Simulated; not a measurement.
A periodic model of amorphous Sn₃₀O₆₀:

```yaml
crystal:
  lattice:
    - [10.62210, -0.06400, 0.01900]
    - [-0.06400, 10.55346, -0.06315]
    - [0.01900, -0.06315, 10.39105]
  atoms:
    - { symbol: Sn, position: [0.95096, 0.28677, 0.90843] }
    - { symbol: Sn, position: [0.78012, 0.81364, 0.05614] }
    - { symbol: Sn, position: [0.31882, 0.17237, 0.23809] }
    - { symbol: Sn, position: [0.28510, 0.82219, 0.74532] }
    - { symbol: Sn, position: [0.95476, 0.34355, 0.56899] }
    - { symbol: Sn, position: [0.67018, 0.16372, 0.74955] }
    - { symbol: Sn, position: [0.25211, 0.51105, 0.71630] }
    - { symbol: Sn, position: [0.87780, 0.57099, 0.29253] }
    - { symbol: Sn, position: [0.43113, 0.26651, 0.54610] }
    - { symbol: Sn, position: [0.10053, 0.66616, 0.49959] }
    - { symbol: Sn, position: [0.42123, 0.64543, 0.46906] }
    - { symbol: Sn, position: [0.95910, 0.22547, 0.27488] }
    - { symbol: Sn, position: [0.86646, 0.58341, 0.81189] }
    - { symbol: Sn, position: [0.48145, 0.95413, 0.50525] }
    - { symbol: Sn, position: [0.89666, 0.95111, 0.74025] }
    - { symbol: Sn, position: [0.62157, 0.78269, 0.76577] }
    - { symbol: Sn, position: [0.19628, 0.17498, 0.77969] }
    - { symbol: Sn, position: [0.24884, 0.45482, 0.22991] }
    - { symbol: Sn, position: [0.66148, 0.44944, 0.61982] }
    - { symbol: Sn, position: [0.62191, 0.09097, 0.25633] }
    - { symbol: Sn, position: [0.70383, 0.36697, 0.04915] }
    - { symbol: Sn, position: [0.07002, 0.98076, 0.04067] }
    - { symbol: Sn, position: [0.07456, 0.62424, 0.03077] }
    - { symbol: Sn, position: [0.43920, 0.30583, 0.92469] }
    - { symbol: Sn, position: [0.56349, 0.43448, 0.30861] }
    - { symbol: Sn, position: [0.12362, 0.02421, 0.51113] }
    - { symbol: Sn, position: [0.38587, 0.96858, 0.99034] }
    - { symbol: Sn, position: [0.84048, 0.93838, 0.34654] }
    - { symbol: Sn, position: [0.24917, 0.85253, 0.26039] }
    - { symbol: Sn, position: [0.43873, 0.63371, 0.03001] }
    - { symbol: O, position: [0.08112, 0.02674, 0.70520] }
    - { symbol: O, position: [0.46471, 0.11950, 0.38195] }
    - { symbol: O, position: [0.10561, 0.79895, 0.12341] }
    - { symbol: O, position: [0.34656, 0.31045, 0.10056] }
    - { symbol: O, position: [0.25379, 0.55993, 0.06420] }
    - { symbol: O, position: [0.71961, 0.50767, 0.19782] }
    - { symbol: O, position: [0.27388, 0.68264, 0.60139] }
    - { symbol: O, position: [0.87895, 0.28484, 0.09599] }
    - { symbol: O, position: [0.09118, 0.15917, 0.95291] }
    - { symbol: O, position: [0.34228, 0.64671, 0.83920] }
    - { symbol: O, position: [0.23851, 0.03703, 0.35628] }
    - { symbol: O, position: [0.12163, 0.83785, 0.41176] }
    - { symbol: O, position: [0.02898, 0.47528, 0.90962] }
    - { symbol: O, position: [0.36152, 0.13051, 0.87605] }
    - { symbol: O, position: [0.92518, 0.95094, 0.52686] }
    - { symbol: O, position: [0.60159, 0.57427, 0.45047] }
    - { symbol: O, position: [0.45748, 0.88138, 0.82892] }
    - { symbol: O, position: [0.64547, 0.94272, 0.39173] }
    - { symbol: O, position: [0.27852, 0.35919, 0.82819] }
    - { symbol: O, position: [0.53585, 0.46701, 0.98701] }
    - { symbol: O, position: [0.40434, 0.81768, 0.37528] }
    - { symbol: O, position: [0.06814, 0.65906, 0.78910] }
    - { symbol: O, position: [0.59877, 0.33162, 0.46915] }
    - { symbol: O, position: [0.87886, 0.65305, 0.00158] }
    - { symbol: O, position: [0.85512, 0.50299, 0.63293] }
    - { symbol: O, position: [0.65200, 0.58825, 0.75719] }
    - { symbol: O, position: [0.39517, 0.47273, 0.58487] }
    - { symbol: O, position: [0.73477, 0.97418, 0.14700] }
    - { symbol: O, position: [0.24177, 0.60677, 0.36274] }
    - { symbol: O, position: [0.61339, 0.21630, 0.93979] }
    - { symbol: O, position: [0.91931, 0.91037, 0.94441] }
    - { symbol: O, position: [0.30009, 0.94838, 0.59965] }
    - { symbol: O, position: [0.99068, 0.03189, 0.22009] }
    - { symbol: O, position: [0.83453, 0.76448, 0.23947] }
    - { symbol: O, position: [0.02552, 0.19104, 0.46414] }
    - { symbol: O, position: [0.04294, 0.29060, 0.73447] }
    - { symbol: O, position: [0.44475, 0.55938, 0.22587] }
    - { symbol: O, position: [0.92144, 0.66400, 0.45151] }
    - { symbol: O, position: [0.38168, 0.80517, 0.10448] }
    - { symbol: O, position: [0.52530, 0.10569, 0.62319] }
    - { symbol: O, position: [0.10982, 0.48545, 0.58052] }
    - { symbol: O, position: [0.25736, 0.20285, 0.59529] }
    - { symbol: O, position: [0.47145, 0.06931, 0.13475] }
    - { symbol: O, position: [0.24244, 0.01816, 0.12290] }
    - { symbol: O, position: [0.81988, 0.76631, 0.75512] }
    - { symbol: O, position: [0.61117, 0.28078, 0.19849] }
    - { symbol: O, position: [0.90216, 0.39093, 0.37823] }
    - { symbol: O, position: [0.79530, 0.13449, 0.33875] }
    - { symbol: O, position: [0.14516, 0.28468, 0.23980] }
    - { symbol: O, position: [0.61806, 0.74646, 0.97112] }
    - { symbol: O, position: [0.51731, 0.78247, 0.59842] }
    - { symbol: O, position: [0.79328, 0.40543, 0.88136] }
    - { symbol: O, position: [0.04136, 0.53631, 0.20006] }
    - { symbol: O, position: [0.07782, 0.77056, 0.70400] }
    - { symbol: O, position: [0.69893, 0.96640, 0.73622] }
    - { symbol: O, position: [0.77320, 0.27809, 0.62790] }
    - { symbol: O, position: [0.53603, 0.32479, 0.72618] }
    - { symbol: O, position: [0.21363, 0.91398, 0.90089] }
    - { symbol: O, position: [0.37097, 0.34366, 0.35111] }
    - { symbol: O, position: [0.84864, 0.13343, 0.82827] }
```

The numbers are results of PBE, scalar-relativistic without spin-orbit coupling (plane waves to 420 eV, PAW), not measurements. Neutral PBE cell, which sets geometry, pressure and energy: sampling: a 2×2×2 Γ-centred mesh; Fermi-Dirac width 0.02 eV; no spin polarisation.

The cell was made by melting and quenching with the CHGNet potential and then relaxed with DFT. O atoms were pushed apart under 1.9 Å during the dynamics, to hinder bonds among them, yet an O-O bond remains in the cell. The hot cell started wider than the set density and was brought back towards it in steps. It is the lowest in DFT energy of 4 quenches. It is a model cell: composition and starting density were chosen by hand, and all elements were melted together. No dispersion term was used. A short ab initio anneal came between quench and relaxation. Its density started from a set value of 6.39 and ended at 6.45 g/cm³. Cooling (nominally 170 K/ps over its main leg) ran many orders faster than in experiment, which tends to leave more defects and strain. One small periodic cell is one sample of the glass; other quenches scatter about these values. Volume and shape were free in the relaxation.

Q: Give the pressure, the energy against reference phases and the spacing of the highest filled and lowest empty levels.

A: 
```json
{
  "Pressure on a 2×2×2 Γ-centred mesh": "0.14 GPa",
  "Largest force and stress component on that mesh (the relaxation ran on the zone centre alone)": "0.15 eV/Å and 0.2 GPa",
  "Energy relative to rutile SnO2 (lowest mix at this level among the phases computed, not always the ambient ones)": "0.230 eV/atom",
  "Gap on a 2×2×2 Γ-centred mesh (PBE)": "none: the bands overlap by 0.74 eV"
}
```

Q: At PBE and the zone centre, how localised are the states just below and above the Fermi level (participation number: the atoms over which a state spreads)?

A: The highest filled state is spread over 61.5 atoms' worth, largest on O86, with weights by element (charge in smoothed Voronoi cells) O 0.68, Sn 0.32. The lowest empty state is spread over 32.9 atoms' worth, largest on Sn28, with weights by element (charge in smoothed Voronoi cells) O 0.61, Sn 0.39.

On the 2×2×2 mesh the levels at the Fermi energy are partly filled, while at the zone centre alone 2.19 eV separate the highest filled level from the lowest empty one. That spacing isn't the oxide's band gap. By formal charges the O-O bond leaves two electrons over, which most likely fill the bottom of the conduction band, so both levels belong to that band. A closed spacing in one fast-quenched cell at PBE doesn't show the material to be a metal.

Cut-offs for bonds: Sn-Sn 3.06 Å, Sn-O 2.54 Å, O-O 1.58 Å. Two cations that share two anions don't count as bonded, nor two that share one unless they lie closer than Sn-Sn 2.97 Å.
